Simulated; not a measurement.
GaN under a change: Ga → In

Base system: GaN in the zinc blende structure (space group F-43m, No. 216; a = 4.498 Å).

It is then changed as follows: every Ga is replaced by In; the structure is relaxed again.

Computed with PBEsol, scalar-relativistic without spin-orbit coupling, earlier PAW set. Settings: 11×11×11 k-points, 0.05 eV Fermi–Dirac smearing, for the changed cell.

The volume per atom rises by 4.126 Å³, from 11.38 Å³ to 15.50 Å³ and the density goes up by 0.79 g/cm³ (6.11 g/cm³ → 6.90 g/cm³). The space group remains F-43m (No. 216) and the shortest interatomic distance goes up by 0.2116 Å, from 1.948 Å to 2.159 Å. The band gap goes from 1.70 eV to zero.

Final structure:

```
CELL_PARAMETERS angstrom
      0.00000     2.49351     2.49351
      2.49351     0.00000     2.49351
      2.49351     2.49351     0.00000
ATOMIC_POSITIONS crystal
  N  0.75000 0.75000 0.75000
  In 0.00000 0.00000 0.00000
```

Stability against distortions was not tested. The final runs are not spin-polarised. This is not the structure that InN has at room temperature and ambient pressure. This is not the structure that GaN has at room temperature and ambient pressure. A zero or small gap of InN can be the functional's error rather than a property of the material.
